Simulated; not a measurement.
Reference: CdTe (P6_3mc), PBEsol with spin-orbit coupling, rigid bands (plane waves, PAW); axes and stresses refer to this cell.

```yaml
crystal:
  lattice:
    - [4.58268, 0.00000, 0.00000]
    - [-2.29134, 3.96872, 0.00000]
    - [0.00000, 0.00000, 7.51635]
  atoms:
    - { symbol: Cd, position: [0.33333, 0.66667, 0.00030] }
    - { symbol: Cd, position: [0.66667, 0.33333, 0.50030] }
    - { symbol: Te, position: [0.33333, 0.66667, 0.37470] }
    - { symbol: Te, position: [0.66667, 0.33333, 0.87470] }
```

The band gap is 0.42 eV, the hole mass along z is 0.89 mₑ and the Seebeck coefficient, p-type 1e19 cm⁻³ is 263 μV/K.

| Change | band gap | hole mass along z | Seebeck coefficient, p-type 1e19 cm⁻³ |
|---|---|---|---|
| biaxial stress xx = yy = -1 GPa (compression positive) | 0.38 eV | 0.47 mₑ | 276 μV/K |
| biaxial stress xx = yy = -2 GPa (compression positive) | 0.29 eV | 0.22 mₑ | 236 μV/K |
| biaxial stress xx = yy = 1 GPa (compression positive) | 0.40 eV | 1.09 mₑ | ? |
| hydrostatic pressure -2 GPa | 0.26 eV | 0.92 mₑ | ? |
| hydrostatic pressure 2 GPa | ? | 0.90 mₑ | 249 μV/K |
| hydrostatic pressure 5 GPa | 0.70 eV | 0.92 mₑ | 229 μV/K |

Some entries are withheld; supply them.


- biaxial stress xx = yy = 1 GPa (compression positive), Seebeck coefficient, p-type 1e19 cm⁻³: 198 μV/K
- hydrostatic pressure -2 GPa, Seebeck coefficient, p-type 1e19 cm⁻³: 277 μV/K
- hydrostatic pressure 2 GPa, band gap: 0.55 eV

Masses are for dilute carriers at 300 K, harmonic means over directions unless an axis is named. Seebeck coefficients are for the stated density at 300 K, with one relaxation time for all states and whether or not that doping can be reached. Stresses and pressures are the targets of the relaxation.  The structure type is held under load, also where the real crystal would transform.

CdTe (P6_3mc) is not the form stable at room temperature and pressure; it is a metastable, high-pressure, high- or low-temperature or hypothetical form.
